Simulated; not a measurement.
## SnO2: response to strain

Base system: SnO2 in the rutile structure (space group P4_2/mnm, No. 136; a = 4.8275 Å, c = 3.2382 Å). Axes: x, y, z lie along a, b, c of the conventional cell.

Strains are applied to the cell and any free atomic positions relax.

The values are results of DFT with PBE, PAW potentials and a 420 eV plane-wave cutoff, without spin-orbit coupling, not measurements.

Candidates:
(a) tensor shear ε_xy = +0.89 %
(b) uniaxial strain ε_yy = −0.26 %
(c) uniaxial strain ε_yy = +3.60 %
(d) uniaxial strain ε_xx = +0.97 %

Notes on the quantities. energy relative to the base: free energy F.

Problem. Order them by energy relative to the base, highest first.

Solution. (c) uniaxial strain ε_yy = +3.60 % (+10 meV/atom), (a) tensor shear ε_xy = +0.89 % (+2.2 meV/atom), (d) uniaxial strain ε_xx = +0.97 % (+0.8 meV/atom), (b) uniaxial strain ε_yy = −0.26 % (+0.1 meV/atom)

Whether these cells are dynamically stable was not tested.
